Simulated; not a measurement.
Starting geometry of a relaxation of a model of amorphous Nb₁₈O₄₀, as a machine-learned potential (CHGNet) left it. It is a model cell: composition and starting density were chosen by hand, and all elements were melted together. Formal charges leave 10 electrons over.

```xyz
58
Lattice="9.4693 0.0000 0.0000 0.0000 9.4693 0.0000 0.0000 0.0000 9.4693" Properties=species:S:1:pos:R:3 pbc="T T T"
Nb     9.4666     8.7058     0.6488
Nb     9.1760     1.8208     5.4313
Nb     9.1532     2.2625     1.6197
Nb     1.9137     4.4094     0.6830
Nb     8.9543     5.8928     8.3185
Nb     7.8517     5.4825     5.1828
Nb     1.5239     7.6545     5.2382
Nb     3.2113     1.4427     0.6432
Nb     3.9076     4.8643     5.9637
Nb     6.0195     1.2511     1.9471
Nb     8.1228     8.6858     3.4088
Nb     3.4624     7.6939     1.8894
Nb     5.9982     9.3131     5.6021
Nb     5.8109     3.6140     9.3415
Nb     5.7237     6.7884     8.4169
Nb     5.2514     4.7945     3.1780
Nb     2.5741     1.4189     6.3396
Nb     7.8839     5.5423     1.2288
O      7.3586     7.1219     9.4195
O      2.4107     6.0846     1.3705
O      4.1994     0.2092     1.9243
O      8.7136     1.4222     3.3100
O      4.7510     6.7803     2.8859
O      7.4281     0.9434     6.0908
O      7.6511     4.3914     8.8941
O      1.1295     4.7657     8.4692
O      7.1351     7.6110     4.7174
O      7.5475     9.4027     1.5226
O      2.1810     8.9590     6.4274
O      4.4419     0.8927     5.7468
O      3.6457     3.5223     0.3274
O      1.7601     2.4841     1.5976
O      8.9059     7.3346     2.1679
O      6.2252     0.1500     3.6480
O      0.0040     9.0213     4.8298
O      4.4486     7.4975     0.1258
O      2.8338     1.1355     8.3639
O      8.4957     3.6142     5.3769
O      5.7473     4.9408     5.2256
O      4.9903     5.0565     7.8969
O      7.2570     2.7092     1.2022
O      7.4410     6.1308     6.9712
O      2.7932     6.3544     6.1746
O      1.8576     9.0382     1.1357
O      5.3129     2.8659     2.8606
O      5.2678     1.6128     0.0717
O      5.7767     5.1280     1.1664
O      0.5945     1.7826     7.0375
O      3.4944     4.5925     4.1019
O      2.3741     7.8697     3.6334
O      1.6277     1.8317     4.7214
O      9.3283     1.1313     0.1013
O      0.1582     6.2362     5.1687
O      7.2982     5.1487     3.2941
O      5.5148     8.0557     7.0146
O      3.2126     3.2840     6.6686
O      0.0367     4.2854     1.6492
O      0.3407     7.6876     8.5670
```

These are PBE, scalar-relativistic without spin-orbit coupling (plane waves to 420 eV, PAW) values and carry that method's errors. Sampling: the zone centre alone; Fermi-Dirac width 0.02 eV; no spin polarisation. One k-point is coarse where levels lie close to the Fermi energy, as here: forces can move by some tenths of an eV/Å on a denser mesh. The cell is held.

Neighbours within Nb-Nb 3.12 Å, Nb-O 2.58 Å, O-O 1.58 Å count as bonded. Two cations that share two anions don't count as bonded, nor two that share one unless they lie closer than Nb-Nb 3.04 Å.

Q: What does the relaxation do?

A: The energy falls by 38 meV/atom in 23 steps, and the largest force component goes from 1.34 to 0.026 eV/Å. The run converged. Stress components of up to 2.1 GPa stay. Mean coordination at one set of cut-offs (metal atoms count anions alone where O, N, F or Cl are present): Nb 5.56 to 5.56, O 2.50 to 2.50. A later run seeded with moments kept them and lay lower, so this end isn't the lowest state found.

Q: Which 6 atoms move most, and how (Å, apart from the cell's own change and a common shift)?

A: 
```json
[
 {"atom": "O58", "dx": "-0.13", "dy": "-0.34", "dz": "0.22"},
 {"atom": "O29", "dx": "0.25", "dy": "0.07", "dz": "-0.29"},
 {"atom": "Nb10", "dx": "-0.30", "dy": "0.18", "dz": "0.01"},
 {"atom": "O35", "dx": "0.18", "dy": "-0.10", "dz": "-0.23"},
 {"atom": "O19", "dx": "-0.20", "dy": "-0.23", "dz": "0.04"},
 {"atom": "O38", "dx": "0.11", "dy": "0.17", "dz": "0.22"}
]
```
